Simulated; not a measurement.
The reference is SnSe in the GeS type structure (space group Pnma, No. 62; a = 11.230 Å, b = 4.112 Å, c = 4.236 Å).

Method: PBEsol-D3(BJ), without spin-orbit coupling, earlier PAW set.

For the base:

| Item | Value |
|---|---|
| Band gap | 0.21 eV |
| Gap character | indirect, Γ–Z (83 % along) → Γ–Z (17 % along) |

Now apply this change: O takes the place of Se on all its sites, then cell and atoms are relaxed.

Question: What does the calculation give for the band gap after the change?

Answer: The band gap increases by 0.86 eV to 1.07 eV.

Question: What does the calculation give for the valence-band top at Γ after the change?

Answer: The valence-band top at Γ (three highest levels, from the VBM) comes out as 0.00, -1.82, -2.25 eV.

Question: What does the calculation give for the gap character after the change?

Answer: The gap character changes from indirect, Γ–Z (83 % along) → Γ–Z (17 % along) to indirect, Γ → Y–Γ (25 % along).

No phonon test of stability was made. As relaxed here, SnO is a hypothetical phase, not in the database extracts checked. SnO changed shape or symmetry markedly on relaxing and may have left the parent's structure type. The D3 term's C6 switches between coordination references near this geometry, which can add small steps to energies. The zero or small gap of SnSe can change with the level of theory.
